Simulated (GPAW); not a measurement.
## A self-consistent single point of YN (Fm-3m, 2 atoms in the cell) with GPAW

Method: GPAW with PBE, real-space grid, GPAW PAW datasets PBE (gpaw-data 1.0.1).

The input file:

```python
from ase import Atoms
from gpaw import GPAW, FermiDirac

atoms = Atoms(['Y', 'N'],
              cell=[[0.000000, 2.427800, 2.427800],
                    [2.427800, 0.000000, 2.427800],
                    [2.427800, 2.427800, 0.000000]],
              positions=[[0.000000, 0.000000, 0.000000],
                         [2.427800, 2.427800, 2.427800]],
              pbc=True)

calc = GPAW(mode='fd',
            h=0.2,
            xc='PBE',
            kpts=(5, 5, 5),
            occupations=FermiDirac(0.01),
            nbands=-4,
            convergence={'forces': 0.001, 'bands': -2},
            symmetry={'symmorphic': False, 'tolerance': 0.0005},
            maxiter=150)

atoms.calc = calc

energy = atoms.get_potential_energy()
print('Energy (eV):', round(energy, 6))
forces = atoms.get_forces()
print('Forces (eV/Ang):')
print(forces.round(5))
```

Output, abridged:

```
Input parameters:
  convergence: {bands: -2,
                forces: 0.001}
  h: 0.2
  kpts: [5 5 5]
  maxiter: 150
  mode: fd
  nbands: -4
  occupations: {fixmagmom: False,
                name: fermi-dirac,
                width: 0.01}
  symmetry: {symmorphic: False,
             tolerance: 0.0005}
  xc: PBE

species:
  Y:
    name: Yttrium
    Z: 39.0
    valence: 11
    core: 28
    charge: 0.0
    file: Y.PBE.gz

    # Using partial waves for Y as LCAO basis

  N:
    name: Nitrogen
    Z: 7.0
    valence: 5
    core: 2
    charge: 0.0
    file: N.PBE.gz

    # Using partial waves for N as LCAO basis

Reference energy: -93573.105437  # eV

Spin-paired calculation

Convergence criteria:
 Maximum [total energy] change in last 3 cyles: 0.0005 eV / valence electron
 Maximum integral of absolute [dens]ity change: 0.0001 electrons / valence electron
 Maximum integral of absolute [eigenst]ate change: 4e-08 eV^2 / valence electron
 Maximum change in the atomic [forces] across last 2 cycles: 0.001 eV/Ang OR
Maximum error relative to the maximum force is below inf
 Maximum number of scf [iter]ations: 150

Symmetries present (total): 48
Symmetries with fractional translations: 0
125 k-points: 5 x 5 x 5 Monkhorst-Pack grid
10 k-points in the irreducible part of the Brillouin zone
       k-points in crystal coordinates                weights
   0:     0.00000000    0.00000000    0.00000000          1/125
   1:     0.20000000    0.20000000    0.00000000          6/125
   2:     0.20000000    0.20000000    0.20000000          8/125
   [... 7 lines left out ...]

Wave functions: Uniform real-space grid
  Kinetic energy operator: 12*3+1=37 point O(h^6) finite-difference Laplacian

Occupation numbers: Fermi-Dirac:
  width: 0.0100  # eV

Eigensolver

Densities:
  Coarse grid: 16*16*16 grid
  Fine grid: 32*32*32 grid
  Total Charge: 0.000000

Density mixing:
  Method: separate
  Backend: pulay
  Linear mixing parameter: 0.05
  old densities: 5
  Damping of long wavelength oscillations: 50

Hamiltonian:
  XC and Coulomb potentials evaluated on a 32*32*32 grid
  Interpolation: tri-quintic (5. degree polynomial)
  Poisson solver: FastPoissonSolver using
    Stencil: 12*3+1=37 point O(h^6) finite-difference Laplacian
    FFT axes: [np.int64(0), np.int64(1), np.int64(2)]
    FST axes: []

XC parameters: PBE with 2 nearest neighbor stencil

Number of atoms: 2
Number of atomic orbitals: 17
Number of bands in calculation: 12
Number of valence electrons: 16
Bands to converge: 10

Density initialized from atomic densities
  12 bands from LCAO basis set

Atomic positions and initial magnetic moments

Positions:
   0 Y      0.000000    0.000000    0.000000    ( 0.0000,  0.0000,  0.0000)
   1 N      2.427800    2.427800    2.427800    ( 0.0000,  0.0000,  0.0000)

Unit cell:
           periodic     x           y           z      points  spacing
  1. axis:    yes    0.000000    2.427800    2.427800    16     0.1752
  2. axis:    yes    2.427800    0.000000    2.427800    16     0.1752
  3. axis:    yes    2.427800    2.427800    0.000000    16     0.1752

  Lengths:   3.433428   3.433428   3.433428
  Angles:   60.000000  60.000000  60.000000

Effective grid spacing dv^(1/3) = 0.1912

     iter     time        total  log10-change:
                         energy   eigst   dens  force
iter:   1 --:--:--   -18.810397   +0.76
iter:   2 --:--:--   -18.092733   -0.10  -0.84
iter:   3 --:--:--   -16.567805   +0.26  -0.90
iter:   4 --:--:--   -16.704419   -1.00  -1.34
iter:   5 --:--:--   -16.715916   -1.08  -1.30
iter:   6 --:--:--   -16.630903   -0.46  -1.56
iter:   7 --:--:--   -16.640282   -1.15  -2.25
iter:   8 --:--:--   -16.625657   -1.87  -2.16
iter:   9 --:--:--   -16.627435   -2.02  -2.57
iter:  10 --:--:--   -16.626060c  -2.49  -2.35
iter:  11 --:--:--   -16.624598c  -2.44  -2.41
iter:  12 --:--:--   -16.624427c  -3.13  -3.03
iter:  13 --:--:--   -16.624414c  -3.26  -3.42
iter:  14 --:--:--   -16.624413c  -3.62  -3.83
iter:  15 --:--:--   -16.624413c  -3.88  -3.88
iter:  16 --:--:--   -16.624411c  -4.13  -3.91
iter:  17 --:--:--   -16.624410c  -4.22  -3.92
iter:  18 --:--:--   -16.624409c  -4.29  -3.98
iter:  19 --:--:--   -16.624410c  -4.59  -4.21c
iter:  20 --:--:--   -16.624410c  -4.68  -4.23c
iter:  21 --:--:--   -16.624408c  -5.01  -4.16c
iter:  22 --:--:--   -16.624408c  -5.10  -4.54c
iter:  23 --:--:--   -16.624409c  -5.02  -4.60c
iter:  24 --:--:--   -16.624408c  -5.51  -4.14c
   [... 20 lines left out ...]
iter:  45 --:--:--   -16.624408c  -7.22  -7.11c
iter:  46 --:--:--   -16.624408c  -7.26  -7.86c
iter:  47 --:--:--   -16.624408c  -7.30  -7.92c
iter:  48 --:--:--   -16.624408c  -7.37  -7.81c
iter:  49 --:--:--   -16.624408c  -7.39  -8.11c
iter:  50 --:--:--   -16.624408c  -7.46c -8.17c
iter:  51 --:--:--   -16.624408c  -7.51c -8.15c -28.55c

Converged after 51 iterations.

Dipole moment: (-1.330670, -1.330670, -1.330670) |e|*Ang

Energy contributions relative to reference atoms: (reference = -93573.105437)

Kinetic:        +18.652620
Potential:      -18.880611
External:        +0.000000
XC:             -16.819549
Entropy (-ST):   -0.000000
Local:           +0.423133
SIC:             +0.000000
--------------------------
Free energy:    -16.624408
Extrapolated:   -16.624408

Showing only first 2 kpts
 Kpt  Band  Eigenvalues  Occupancy
  0     6      8.66326    2.00000
  0     7      8.67197    2.00000
  0     8     11.82879    0.00000
  0     9     11.82879    0.00000

  1     6      8.21618    2.00000
  1     7      8.22104    2.00000
  1     8     10.44852    0.00000
  1     9     13.86304    0.00000

Fermi level: 8.83759

Gap: 0.343 eV
Transition (v -> c):
  (s=0, k=0, n=7, [0.00, 0.00, 0.00]) -> (s=0, k=7, n=8, [0.40, 0.40, 0.00])
Direct/indirect transitions are different
Direct gap: 0.775 eV
Transition at: (s=0, k=7, n=7, [0.40, 0.40, 0.00])
Energy (eV): -16.624408

Forces in eV/Ang:
  0 Y     0.00000    0.00000    0.00000
  1 N     0.00000   -0.00000   -0.00000
```

The run converged in 51 iterations.

The starting cell has typed, rounded lattice constants, without a prior relaxation at this level. Its lattice was rescaled by up to half a per cent.

Cost on one core of a shared machine: roughly 40 s.
